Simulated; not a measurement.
H on the 1x1 (100) surface of Ti3AlC (cut with top plane Al + Ti), one in a 1x1 cell, started at the site 'top Al'

Host crystal: Ti3AlC, a metal or without a clear band gap (PBE).

Calculation: PBE (plane waves to 420 eV, PAW).

Slab: 13 atoms, 8.3 Å thick at the start under the adsorbate (thin: gaps and levels are the slab's own); k 8x8x1, smearing 0.1 eV, dipole-corrected; 5 atoms held, the rest relaxed; symmetry of the start imposed; no spin, no spin-orbit, no U, no dispersion correction. At the end it is bonded to Al. In PBE this state lies 0.23 eV over the lowest of the starts that converged ('bridge Al-Ti (span 3.0 Å)').

- adsorption energy against ½ H2(g): -0.048 eV
- work function of the top face: 3.89 eV
- change of the work function: 0.21 eV
- change of the step from the bottom to the top vacuum level, against the clean slab: 0.21 eV
- energy released by relaxation: 0.082 eV
- height of the binding atom over the mean of the host atoms within 0.3 Å of the top one: 1.628 Å
- nearest host atoms of the binding atom: Al at 1.66 Å, Ti at 3.36 Å, Ti at 4.13 Å
- largest move of a host atom: 0.05 Å
- caution: the clean host was not checked against rearrangement in a larger or rattled cell
- cost: around 100 core-seconds (rough)

A negative adsorption energy means that the adsorbate is more stable on the surface than in its reference.
